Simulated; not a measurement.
Step 3 of the relaxation of Si on the Ga site in wurtzite GaN, charge +1: positions (Å) and forces (eV/Å). The numbers are results of PBE, PAW (plane waves to 420 eV), not measurements. Γ-point k-points, no spin polarisation. The relaxation began from host sites, with small random moves. Other starts of this defect can end lower.

```
192
Lattice="12.8739 0.0000 0.0000 0.0000 11.1491 0.0000 0.0000 0.0000 15.7293" Properties=species:S:1:pos:R:3:forces:R:3 pbc="T T T"
Si     0.0002     1.8560     5.2252    0.0115   -0.0563    0.4107
Ga     0.0000     3.6918     2.6067    0.0040   -0.0299    0.0899
Ga     1.5932     0.9355     2.6096   -0.0373    0.0166    0.0676
Ga     1.6246     4.6245     5.2512   -0.0910   -0.0610   -0.0169
N      0.0018     1.8551     1.9502   -0.0065    0.0057    0.0008
N     -0.0005     3.5425     4.6481    0.0106    0.2574   -0.1216
N      1.4667     1.0091     4.6468    0.1627   -0.0794   -0.0807
N      1.5997     4.6348     1.9893    0.0044    0.0112   -0.0381
Ga     0.0018     1.8557    10.4817   -0.0092    0.0068   -0.0154
Ga     0.0015     3.7252     7.8408   -0.0117   -0.1420   -0.0884
Ga     1.6230     0.9185     7.8440   -0.1232    0.0760   -0.1153
Ga     1.6105     4.6407    10.4790   -0.0185   -0.0036   -0.0359
N      0.0032     1.8542     7.0400   -0.0089    0.0128   -0.0214
N      0.0015     3.7002     9.8053   -0.0011    0.0399    0.0617
N      1.6002     0.9325     9.8075    0.0295   -0.0148    0.0588
N      1.6105     4.6396     7.2117    0.0278    0.0369    0.0302
Ga     0.0013     1.8571    15.7044   -0.0108   -0.0059   -0.0066
Ga     0.0004     3.7143    13.1012    0.0024   -0.0025   -0.0216
Ga     1.6114     0.9253    13.1011   -0.0068   -0.0007   -0.0069
Ga     1.6070     4.6428    15.7274   -0.0007   -0.0081    0.0117
N      0.0008     1.8554    12.4515    0.0020    0.0024    0.0331
N      0.0002     3.7151    15.0774    0.0081    0.0058    0.0053
N      1.6109     0.9265    15.0787    0.0019    0.0058   -0.0110
N      1.6075     4.6412    12.4522    0.0140    0.0017    0.0277
Ga    -0.0008     7.4197     5.2476   -0.0010   -0.0148   -0.0150
Ga    -0.0002     9.2858     2.6156   -0.0002    0.0068    0.0276
Ga     1.6046     6.4988     2.6156   -0.0006   -0.0068    0.0273
Ga     1.5880    10.2121     5.2490   -0.0407    0.1194    0.0142
N      0.0004     7.4344     1.9733    0.0011   -0.0246   -0.0326
N     -0.0001     9.2802     4.5922   -0.0017   -0.0194   -0.0021
N      1.5920     6.4709     4.5946    0.0542    0.0432   -0.0068
N      1.6061    10.2295     1.9906    0.0158   -0.0107   -0.0441
Ga    -0.0003     7.4296    10.4893    0.0044   -0.0034   -0.0360
Ga    -0.0006     9.2842     7.8699    0.0120   -0.0118   -0.0232
Ga     1.6095     6.5038     7.8670    0.0045   -0.0148   -0.0174
Ga     1.6087    10.2189    10.4791   -0.0106    0.0239   -0.0316
N     -0.0002     7.4297     7.2158    0.0053    0.0077    0.0147
N      0.0007     9.2874     9.8349   -0.0060   -0.0031    0.0380
N      1.6082     6.4991     9.8363    0.0029    0.0068    0.0249
N      1.6063    10.2189     7.2114    0.0164   -0.0541    0.0177
Ga     0.0004     7.4320    15.7227   -0.0042   -0.0078    0.0098
Ga     0.0005     9.2899    13.1050   -0.0094    0.0085   -0.0269
Ga     1.6102     6.4993    13.1061   -0.0141   -0.0144   -0.0241
Ga     1.6092    10.2222    15.7291   -0.0065    0.0005    0.0109
N     -0.0001     7.4309    12.4617    0.0075    0.0021    0.0286
N      0.0006     9.2917    15.0852   -0.0002    0.0064    0.0056
N      1.6090     6.4984    15.0844    0.0007    0.0052    0.0014
N      1.6085    10.2204    12.4522    0.0071   -0.0146    0.0251
Ga     3.2165     1.8780     5.2500   -0.1252   -0.0394    0.0059
Ga     3.2215     3.7148     2.6153   -0.0038   -0.0021    0.0273
Ga     4.8258     0.9219     2.6146    0.0063    0.0095    0.0292
Ga     4.8337     4.6526     5.2418   -0.0154   -0.0002   -0.0017
N      3.2071     1.8513     1.9908    0.0209    0.0080   -0.0458
N      3.2206     3.7160     4.5919    0.0286    0.0089   -0.0181
N      4.8028     0.9286     4.5944    0.0443   -0.0067   -0.0109
N      4.8245     4.6428     1.9732    0.0098    0.0112   -0.0215
Ga     3.2195     1.8572    10.4787   -0.0296   -0.0002   -0.0336
Ga     3.2254     3.7158     7.8687   -0.0070   -0.0085   -0.0159
Ga     4.8335     0.9212     7.8637   -0.0171    0.0268   -0.0154
Ga     4.8302     4.6468    10.4877   -0.0100   -0.0124   -0.0290
N      3.2180     1.8564     7.2124    0.0495    0.0104    0.0106
N      3.2206     3.7142     9.8345    0.0055    0.0100    0.0292
N      4.8269     0.9276     9.8342    0.0154   -0.0119    0.0220
N      4.8278     4.6439     7.2142    0.0065    0.0069    0.0025
Ga     3.2162     1.8568    15.7287    0.0016   -0.0088    0.0131
Ga     3.2181     3.7116    13.1048   -0.0168    0.0010   -0.0231
Ga     4.8272     0.9261    13.1063   -0.0046   -0.0020   -0.0093
Ga     4.8282     4.6460    15.7235   -0.0021   -0.0007    0.0092
N      3.2169     1.8542    12.4520    0.0092    0.0070    0.0259
N      3.2161     3.7133    15.0855   -0.0018    0.0021    0.0011
N      4.8254     0.9296    15.0861   -0.0037   -0.0004   -0.0136
N      4.8272     4.6419    12.4608    0.0018    0.0045    0.0217
Ga     3.2073     7.4300     5.2389   -0.0113   -0.0029    0.0101
Ga     3.2192     9.2897     2.6141   -0.0236   -0.0009    0.0351
Ga     4.8265     6.5023     2.6154   -0.0010    0.0001    0.0269
Ga     4.8241    10.2175     5.2423   -0.0069    0.0085    0.0136
N      3.2118     7.4304     1.9784    0.0137    0.0029   -0.0270
N      3.1966     9.3075     4.5942    0.0196   -0.0274   -0.0113
N      4.8214     6.5109     4.5939    0.0052   -0.0083   -0.0211
N      4.8268    10.2159     1.9739   -0.0020    0.0002   -0.0247
Ga     3.2186     7.4321    10.4877   -0.0174   -0.0054   -0.0328
Ga     3.2224     9.2849     7.8637   -0.0256    0.0038   -0.0104
Ga     4.8291     6.5023     7.8647   -0.0217    0.0017   -0.0222
Ga     4.8278    10.2190    10.4870   -0.0094    0.0007   -0.0227
N      3.2144     7.4303     7.2119    0.0139   -0.0094   -0.0024
N      3.2162     9.2902     9.8343    0.0225   -0.0028    0.0244
N      4.8264     6.5033     9.8370    0.0099    0.0006    0.0161
N      4.8265    10.2161     7.2140    0.0092   -0.0026    0.0033
Ga     3.2178     7.4316    15.7265   -0.0039   -0.0024    0.0088
Ga     3.2167     9.2881    13.1064   -0.0022    0.0085   -0.0179
Ga     4.8279     6.5008    13.1064   -0.0023   -0.0015   -0.0104
Ga     4.8270    10.2182    15.7238    0.0091    0.0088    0.0147
N      3.2172     7.4307    12.4605    0.0057    0.0000    0.0208
N      3.2141     9.2904    15.0853    0.0056   -0.0041   -0.0045
N      4.8268     6.5035    15.0828   -0.0043   -0.0021   -0.0041
N      4.8264    10.2175    12.4610   -0.0005   -0.0003    0.0130
Ga     6.4362     1.8590     5.2376    0.0150   -0.0109    0.0081
Ga     6.4362     3.7161     2.6139    0.0123   -0.0209    0.0340
Ga     8.0465     0.9217     2.6151    0.0190    0.0118    0.0291
Ga     8.0398     4.6538     5.2407    0.0324   -0.0062    0.0031
N      6.4368     1.8545     1.9791   -0.0066    0.0009   -0.0309
N      6.4375     3.7165     4.5924   -0.0150    0.0003   -0.0157
N      8.0715     0.9282     4.5947   -0.0718    0.0017   -0.0084
N      8.0487     4.6434     1.9732   -0.0158    0.0109   -0.0263
Ga     6.4375     1.8578    10.4869    0.0068   -0.0037   -0.0308
Ga     6.4380     3.7156     7.8645    0.0019   -0.0243   -0.0150
Ga     8.0416     0.9231     7.8641    0.0255    0.0039   -0.0145
Ga     8.0447     4.6465    10.4872    0.0208   -0.0028   -0.0237
N      6.4375     1.8554     7.2111   -0.0039    0.0093   -0.0042
N      6.4378     3.7147     9.8366   -0.0046    0.0071    0.0201
N      8.0489     0.9276     9.8346   -0.0192   -0.0059    0.0216
N      8.0484     4.6439     7.2134   -0.0198    0.0087    0.0027
Ga     6.4369     1.8586    15.7262    0.0027   -0.0049    0.0216
Ga     6.4379     3.7125    13.1066    0.0017    0.0053   -0.0118
Ga     8.0475     0.9263    13.1054    0.0118    0.0004   -0.0140
Ga     8.0468     4.6461    15.7231    0.0038   -0.0016    0.0159
N      6.4373     1.8545    12.4602   -0.0012    0.0032    0.0189
N      6.4377     3.7155    15.0832   -0.0061   -0.0014   -0.0057
N      8.0482     0.9300    15.0848    0.0048   -0.0029   -0.0084
N      8.0487     4.6422    12.4610   -0.0083   -0.0023    0.0153
Ga     6.4362     7.4373     5.2408   -0.0007    0.0159    0.0012
Ga     6.4371     9.2855     2.6141    0.0065    0.0108    0.0322
Ga     8.0463     6.5032     2.6149    0.0165   -0.0023    0.0258
Ga     8.0486    10.2178     5.2439    0.0223    0.0100   -0.0093
N      6.4366     7.4289     1.9727   -0.0069    0.0059   -0.0158
N      6.4366     9.2969     4.5927    0.0023   -0.0135   -0.0125
N      8.0508     6.5118     4.5929   -0.0028   -0.0026   -0.0128
N      8.0473    10.2162     1.9741    0.0008   -0.0017   -0.0303
Ga     6.4366     7.4330    10.4865    0.0089   -0.0068   -0.0187
Ga     6.4362     9.2863     7.8660    0.0106    0.0066   -0.0207
Ga     8.0446     6.5028     7.8637    0.0299   -0.0055   -0.0147
Ga     8.0463    10.2184    10.4873    0.0145    0.0100   -0.0291
N      6.4369     7.4311     7.2142   -0.0044   -0.0007    0.0068
N      6.4370     9.2906     9.8379   -0.0022   -0.0010    0.0177
N      8.0475     6.5037     9.8366   -0.0140   -0.0031    0.0144
N      8.0470    10.2168     7.2140   -0.0192   -0.0026    0.0178
Ga     6.4369     7.4327    15.7241    0.0068   -0.0018    0.0113
Ga     6.4367     9.2873    13.1055    0.0067    0.0019   -0.0081
Ga     8.0469     6.5007    13.1064    0.0059    0.0039   -0.0087
Ga     8.0459    10.2195    15.7234    0.0101   -0.0057    0.0240
N      6.4375     7.4294    12.4603   -0.0039    0.0035    0.0092
N      6.4371     9.2907    15.0817   -0.0070   -0.0039   -0.0062
N      8.0481     6.5036    15.0830   -0.0073   -0.0026   -0.0078
N      8.0476    10.2176    12.4608   -0.0055   -0.0007    0.0171
Ga     9.6551     1.8790     5.2513    0.1488   -0.0305   -0.0171
Ga     9.6516     3.7155     2.6144    0.0073   -0.0052    0.0190
Ga    11.2827     0.9392     2.6085    0.0176    0.0031    0.0994
Ga    11.2491     4.6261     5.2489    0.0804   -0.0684    0.0001
N      9.6661     1.8518     1.9903   -0.0136    0.0037   -0.0454
N      9.6529     3.7166     4.5895   -0.0277    0.0093    0.0107
N     11.4073     1.0111     4.6522   -0.1739   -0.0998   -0.1463
N     11.2747     4.6352     1.9890   -0.0065    0.0063   -0.0334
Ga     9.6571     1.8582    10.4775    0.0249   -0.0092   -0.0278
Ga     9.6511     3.7162     7.8681    0.0037   -0.0092   -0.0201
Ga    11.2566     0.9200     7.8417    0.0909    0.0633   -0.1025
Ga    11.2661     4.6410    10.4776    0.0103   -0.0076   -0.0278
N      9.6580     1.8563     7.2116   -0.0442    0.0182    0.0351
N      9.6553     3.7150     9.8339   -0.0088    0.0092    0.0272
N     11.2767     0.9339     9.8057   -0.0281   -0.0192    0.0671
N     11.2653     4.6408     7.2108   -0.0175    0.0151    0.0258
Ga     9.6582     1.8551    15.7275   -0.0013    0.0109    0.0255
Ga     9.6581     3.7119    13.1048    0.0056   -0.0020   -0.0208
Ga    11.2638     0.9256    13.1012    0.0035   -0.0047   -0.0149
Ga    11.2680     4.6425    15.7277   -0.0092   -0.0045    0.0103
N      9.6587     1.8549    12.4515   -0.0141   -0.0007    0.0230
N      9.6588     3.7128    15.0858    0.0031    0.0033   -0.0053
N     11.2643     0.9272    15.0781    0.0056   -0.0056   -0.0023
N     11.2677     4.6413    12.4511   -0.0066    0.0007    0.0312
Ga     9.6644     7.4321     5.2381    0.0227    0.0035   -0.0015
Ga     9.6574     9.2921     2.6148    0.0002   -0.0042    0.0218
Ga    11.2701     6.4997     2.6145   -0.0177   -0.0093    0.0338
Ga    11.2868    10.2139     5.2516    0.0371    0.1139   -0.0048
N      9.6618     7.4317     1.9793   -0.0058    0.0044   -0.0382
N      9.6788     9.3114     4.5935   -0.0380   -0.0537    0.0100
N     11.2795     6.4730     4.5937   -0.0406    0.0319   -0.0064
N     11.2691    10.2332     1.9897   -0.0086   -0.0334   -0.0332
Ga     9.6551     7.4320    10.4875    0.0218   -0.0020   -0.0300
Ga     9.6498     9.2848     7.8640    0.0389    0.0067   -0.0079
Ga    11.2644     6.5036     7.8666   -0.0089   -0.0072   -0.0216
Ga    11.2664    10.2203    10.4789    0.0055    0.0175   -0.0396
N      9.6595     7.4303     7.2104   -0.0183   -0.0016    0.0128
N      9.6581     9.2907     9.8345   -0.0177   -0.0069    0.0244
N     11.2661     6.4992     9.8356   -0.0050    0.0095    0.0259
N     11.2674    10.2178     7.2133   -0.0177   -0.0323    0.0114
Ga     9.6565     7.4318    15.7263    0.0027    0.0035    0.0222
Ga     9.6571     9.2884    13.1063    0.0099    0.0026   -0.0143
Ga    11.2647     6.4986    13.1060    0.0039   -0.0039   -0.0200
Ga    11.2661    10.2221    15.7290   -0.0088    0.0079    0.0000
N      9.6575     7.4307    12.4604   -0.0062   -0.0006    0.0214
N      9.6596     9.2902    15.0855    0.0010    0.0117   -0.0064
N     11.2650     6.4984    15.0848    0.0097    0.0020   -0.0024
N     11.2656    10.2204    12.4520    0.0014   -0.0098    0.0284
```

The cell's energy here lies 0.012 eV above the relaxed end, reached after 6 steps.
